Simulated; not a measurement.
Base system: SiS₂ (space group Ibam, No. 72; a = 6.019 Å, b = 9.396 Å, c = 5.545 Å; made of chains).

One thing is altered: a hydrostatic pressure of 0.9 GPa.

Levels (PAW): PBEsol (420 eV, no spin-orbit coupling); r2SCAN (500 eV, no spin-orbit coupling).

The geometry is relaxed with PBEsol.

- PBEsol lowest conduction level above the VBM at special points: X 2.56 eV; G₀ 2.77 eV; Λ₀ 2.77 eV; Σ₀ 3.15 eV
- PBEsol smallest direct gap: 2.78 eV
- PBEsol gap character: indirect, Σ₀–Γ (20 % along) → X

### Question
Predict the lowest conduction level above the VBM at special points, smallest direct gap and gap character from r2SCAN.

### Answer
The lowest conduction level above the VBM at special points goes from X 2.56 eV; G₀ 2.77 eV; Λ₀ 2.77 eV; Σ₀ 3.15 eV to X 3.03 eV; G₀ 3.26 eV; Λ₀ 3.26 eV; Σ₀ 3.64 eV; the smallest direct gap grows by 0.48 eV, from 2.78 eV to 3.26 eV; the gap character is still indirect, Σ₀–Γ (20 % along) → X.

Single points use the geometry relaxed with PBEsol. Their cutoffs differ, which shifts pressures a little. Load acts through the strain it causes; cell and atoms are relaxed under it. Whether these cells are dynamically stable was not tested. No dispersion term is included in the PBEsol runs.
